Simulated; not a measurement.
ZnSe under load (space group F-43m), PBEsol with spin-orbit coupling, rigid bands. Condition of this run: hydrostatic pressure -2 GPa (the target of the relaxation). Band gap 0.99 eV, N_c = 6.92e17 cm⁻³ and N_v = 2.68e19 cm⁻³ at 300 K, conductivity masses of 0.0935 mₑ (electrons) and 0.692 mₑ (holes). Take k_BT = 0.02585 eV.

### Question
Find the intrinsic carrier density and the intrinsic Fermi level.

### Answer
n_i = √(N_c N_v) exp(−E_g/2k_BT) = 4.31e18 × exp(−19.15) = 2.1e10 cm⁻³. The level lies (k_BT/2) ln(N_v/N_c) = 47 meV from mid-gap (positive towards the conduction band). Each 0.1 eV added to the gap lowers n_i by a factor of 6.9.

### Question
What thermal injection velocity √(2k_BT/πm) limits a ballistic channel?

### Answer
1.76e7 cm/s for electrons and 6.47e6 cm/s for holes, a ratio of √(m_h/m_e) = 2.72, for dilute carriers.

### Question
A film of it is 5 nm thick. Estimate the confinement energies in an infinite well.

### Answer
ħ²π²/(2m t²) = 0.376 eV·nm²/(m/mₑ × t²) gives 161 meV for electrons and 21.7 meV for holes, so the gap would widen to about 1.17 eV. Finite barriers and nonparabolic bands lower this, and with several valleys or bands the heaviest mass along the normal sets the lowest level, not this average.

Rigid bands with the computed gap, which PBEsol puts far below the real one of ZnSe, so the real intrinsic density is lower by many orders of magnitude; masses take one relaxation time for all states.
